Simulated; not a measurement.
Take InP in the zinc blende structure (space group F-43m, No. 216; a = 5.9070 Å) as the base. Axes: x, y, z lie along the cube axes.

The values are results of r2SCAN, no SOC, not measurements.

A first run, uniaxial strain ε_xx = +1.56 %, gives secant values C11 ≈ 96 GPa and C12 ≈ 50 GPa from its stress. A second run applies isotropic strain +0.69 %.

**Question.** What does linear elasticity predict for the bulk modulus −ΔP/(ΔV/V₀) in the second run, and what does the run give?

**Answer.** Linear elasticity: (C11 + 2 C12)/3 = 65 GPa. The run gives 64 GPa; any difference comes from nonlinear terms at these strains and numerical noise.

Whether these cells are dynamically stable was not tested.
